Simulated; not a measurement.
PBE against r2SCAN: Ag, biaxial strain −2.40 %, plane normal [001], relaxed out of plane

Take Ag in the fcc (Cu type) structure (space group Fm-3m, No. 225; a = 4.149 Å; relaxed with 0.1 eV smearing) as the base. Axes: x, y, z lie along the cube axes.

(Cell as relaxed with PBE.)

Levels (PAW, earlier PAW set): PBE (420 eV, without spin-orbit coupling); r2SCAN (500 eV, without spin-orbit coupling).

Each level relaxes its own structure.

```tsv
base	PBE	r2SCAN
volume per atom	17.85 Å³	17.29 Å³
lattice parameter a	4.149 Å	4.105 Å
band gap	zero	zero
```

One thing is altered: compressive biaxial strain of 2.40 % in the plane normal to [001], as in epitaxy on a mismatched substrate; the out-of-plane cell vector and the atoms relax.

| quantity | PBE | r2SCAN |
|---|---|---|
| pressure (mean of the normal stresses, compression positive) | 1.5 GPa | 1.7 GPa |
| energy relative to the base (free energy F) | +5.4 meV/atom | +6.1 meV/atom |
| shortest interatomic distance | 2.863 Å | 2.833 Å |
| out-of-plane strain | +3.48 % | +3.48 % |

PBE's pressure lies 0.2 GPa below r2SCAN's; PBE's energy relative to the base lies 0.7 meV/atom below r2SCAN's; PBE's shortest interatomic distance lies 0.0306 Å above r2SCAN's (1.1 %); the two agree on the out-of-plane strain. Neither level is exact; r2SCAN is the comparison here, not a measurement.

No phonon test of stability was made.
